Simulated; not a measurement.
**(Sn,Ti)O2: SnTiO₄**

A 24-atom cell of (Sn,Ti)O2 started in the rutile structure, site fractions Sn 0.500, Ti 0.500, short-range order 0.00 among the nearest mixed sites of the first mixed sublattice (0 is random, a negative value favours unlike neighbours), space group Pmmm at the end, an ordered arrangement that its symmetry holds.

Calculation: PBE (plane waves to 420 eV, PAW). Scalar-relativistic, without spin–orbit coupling; the runs are not spin-polarised. Its k-point mesh 4×4×4, Fermi–Dirac width 0.01 eV.

- volume per atom = 11.63 Å³
- O–Ti bonds (within 1.22 times the sum of covalent radii) = 1.998 Å on average, from 1.949 to 2.069 (24)
- O–Sn bonds (within 1.22 times the sum of covalent radii) = 2.072 Å on average, from 2.045 to 2.104 (24)
- PBE gap over the mesh and listed points off it = 1.66 eV

```xyz
24
Lattice="4.7358 4.7358 0.0000 -4.7366 4.7366 0.0000 0.0000 0.0000 6.2212" Properties=species:S:1:pos:R:3 pbc="T T T"
Ti     0.0000     0.0000    -0.0399
Ti     0.0000     0.0000     3.1505
Sn    -0.0004     4.7362    -0.0290
Sn    -0.0004     4.7362     3.1397
Sn     2.3679     2.3679     1.5553
Ti     2.3679     2.3679     4.6659
Sn    -2.3683     2.3683     1.5553
Ti    -2.3683     2.3683     4.6659
O      1.4267     1.4267    -0.0739
O      1.4267     1.4267     3.1845
O      1.4644     6.2010    -0.0830
O      1.4644     6.2010     3.1937
O      0.9221     3.8137     1.5553
O      0.9705     3.7653     4.6659
O     -3.8553     3.8553     1.5553
O     -3.8314     3.8314     4.6659
O     -0.9229     5.6587     1.5553
O     -0.9713     5.7071     4.6659
O     -0.8813     0.8813     1.5553
O     -0.9052     0.9052     4.6659
O      3.3091     3.3091    -0.0739
O      3.3091     3.3091     3.1845
O     -1.4652     3.2714    -0.0830
O     -1.4652     3.2714     3.1937
```
